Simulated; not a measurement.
Take HgS in the zinc blende structure (space group F-43m, No. 216; a = 5.992 Å) as the base. Axes: x, y, z lie along the cube axes.

All numbers come from PBE, PAW, 420 eV (scalar-relativistic without spin-orbit coupling).

Before the change:

| Item | Value |
|---|---|
| Volume per atom | 26.89 Å³ |
| Pressure | 0.0 GPa |
| Band gap | zero |

Now apply this change: biaxial strain −3.57 %, plane normal [110], relaxed out of plane (Cartesian); in-plane vectors clamped, the third vector and the atoms free.

**Question.** What happens to the energy relative to the base?

**Answer.** The energy goes up by 17 meV/atom.

**Question.** What does the calculation give for the volume per atom after the change?

**Answer.** The volume per atom shrinks by 1.01 Å³ (26.89 Å³ → 25.88 Å³).

**Question.** Predict the new pressure.

**Answer.** The pressure (mean of the normal stresses, compression positive) goes from zero to 1.9 GPa.

**Question.** What happens to the band gap?

**Answer.** The band gap stays zero.

Spin-orbit coupling, missing from the scalar runs, can matter with Hg. Whether these cells are dynamically stable was not tested. All final runs are without spin polarisation. Gaps under 0.05 eV, about the width of the smearing, are given as zero. A zero or small gap of HgS can be the functional's error rather than a property of the material.
